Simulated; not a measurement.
A structure of (Ru,W) alloy cell Ru3W (hexagonal close-packed start) off equilibrium:

```xyz
16
Lattice="0.0199 -4.7728 -4.4530 0.0063 4.7506 -4.4286 5.4840 0.0032 4.4242" Properties=species:S:1:pos:R:3 pbc="T T T"
Ru     1.4268    -0.7674    -3.3356
W      5.5257     1.5445     0.9536
Ru     5.5016    -3.1747     1.0454
Ru     4.1247    -0.7931     1.0835
Ru     2.7591     1.5806    -3.3718
Ru     2.8396    -3.1898    -3.2953
Ru     1.3493     3.9405    -3.3289
Ru     4.1677    -0.8909    -3.2649
W      2.6540    -1.5544    -1.0833
Ru     1.3086     0.8420    -1.1448
Ru     1.4067     0.7821    -5.6000
Ru     0.0242     3.2007    -5.5592
Ru     4.0966     0.7485    -1.1318
W      4.1080    -4.0515    -1.0596
Ru     2.7240     3.1791    -1.0877
W      0.0646    -1.5474    -5.4794
```

All values below come from PBE (plane waves to 420 eV, PAW). Scalar-relativistic, without spin–orbit coupling; the runs are not spin-polarised. Its k-point mesh 6×6×6, Fermi–Dirac width 0.05 eV.

Question: What forces act on the atoms (eV/Å, in the order given), and what is the pressure?

Answer: 
```json
[
 {"atom": "Ru1", "Fx": "-0.212", "Fy": "-0.526", "Fz": "-0.018"},
 {"atom": "W2", "Fx": "-0.054", "Fy": "0.285", "Fz": "0.072"},
 {"atom": "Ru3", "Fx": "0.091", "Fy": "-0.080", "Fz": "0.695"},
 {"atom": "Ru4", "Fx": "-0.204", "Fy": "-0.102", "Fz": "0.384"},
 {"atom": "Ru5", "Fx": "0.203", "Fy": "0.156", "Fz": "0.606"},
 {"atom": "Ru6", "Fx": "-0.861", "Fy": "0.055", "Fz": "-0.700"},
 {"atom": "Ru7", "Fx": "0.564", "Fy": "0.051", "Fz": "0.094"},
 {"atom": "Ru8", "Fx": "-0.400", "Fy": "0.578", "Fz": "-0.795"},
 {"atom": "W9", "Fx": "0.487", "Fy": "-0.172", "Fz": "-0.023"},
 {"atom": "Ru10", "Fx": "0.624", "Fy": "-0.133", "Fz": "0.298"},
 {"atom": "Ru11", "Fx": "-0.301", "Fy": "-0.001", "Fz": "-0.131"},
 {"atom": "Ru12", "Fx": "-0.246", "Fy": "-0.510", "Fz": "-0.261"},
 {"atom": "Ru13", "Fx": "0.033", "Fy": "0.825", "Fz": "-0.275"},
 {"atom": "W14", "Fx": "0.021", "Fy": "0.253", "Fz": "0.053"},
 {"atom": "Ru15", "Fx": "0.314", "Fy": "-0.450", "Fz": "-0.116"},
 {"atom": "W16", "Fx": "-0.059", "Fy": "-0.230", "Fz": "0.116"}
]
```

Pressure: -2.19 GPa.
